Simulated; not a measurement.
## A computed series for ZnInGaO4: response to strain

The reference is an ordered model of ZnInGaO$_{4}$ (space group R3m, No. 160), with Ga and Zn in separate layers; in the real crystal they share the same sites at random.

```xyz
7
Lattice="1.6780 0.9688 8.7047 -1.6780 0.9688 8.7047 0.0000 -1.9376 8.7047" Properties=species:S:1:pos:R:3 pbc="T T T"
In     0.0000     0.0000    26.0335
Ga     0.0000     0.0000     5.5611
Zn     0.0000     0.0000    20.4001
O      0.0000     0.0000     3.5640
O      0.0000     0.0000    22.9534
O      0.0000     0.0000     7.5411
O      0.0000     0.0000    18.4029
```

Cartesian axes are those of the cell as printed.

Strains are applied to the cell and any free atomic positions relax; under biaxial strain the out-of-plane vector relaxes too.

Computed with PBE (plane waves to 420 eV, PAW, no SOC), earlier PAW set.

Notes on the quantities. pressure: mean of the normal stresses, compression positive.

```json
[
 {"case": "base", "electron mass": "0.17 mₑ along c, 0.19 mₑ across (at Γ)", "pressure": "0.00 GPa", "band gap": "1.11 eV", "shortest interatomic distance": "1.938 Å"},
 {"case": "biaxial strain +0.38 %, plane normal [001], relaxed out of plane", "electron mass": "0.17 mₑ out of plane, 0.18 mₑ in plane (at Γ)", "pressure": "-0.62 GPa", "band gap": "1.11 eV", "shortest interatomic distance": "1.945 Å"},
 {"case": "biaxial strain +0.69 %, plane normal [001], relaxed out of plane", "electron mass": "0.17 mₑ out of plane, 0.18 mₑ in plane (at Γ)", "pressure": "-1.09 GPa", "band gap": "1.11 eV", "shortest interatomic distance": "1.951 Å"},
 {"case": "biaxial strain +1.00 %, plane normal [001], relaxed out of plane", "electron mass": "0.17 mₑ out of plane, 0.18 mₑ in plane (at Γ)", "pressure": "-1.57 GPa", "band gap": "1.11 eV", "shortest interatomic distance": "1.957 Å"},
 {"case": "isotropic strain +0.84 %", "electron mass": "(withheld)", "pressure": "(withheld)", "band gap": "(withheld)", "shortest interatomic distance": "1.954 Å"},
 {"case": "uniaxial strain ε_xx = −2.15 %", "electron mass": "0.18 mₑ along z, 0.19 mₑ across (at Γ)", "pressure": "3.54 GPa", "band gap": "1.14 eV", "shortest interatomic distance": "1.915 Å"}
]
```

Task: Complete the table.

Result: 
- isotropic strain +0.84 %, electron mass: 0.16 mₑ along c, 0.17 mₑ across (at Γ)
- isotropic strain +0.84 %, pressure: -3.66 GPa
- isotropic strain +0.84 %, band gap: 1.02 eV

Masses are band curvatures over ±0.01 Å⁻¹ around the edge. Stability against distortions was not tested.

The program is a quantum-chemistry and plane-wave code.
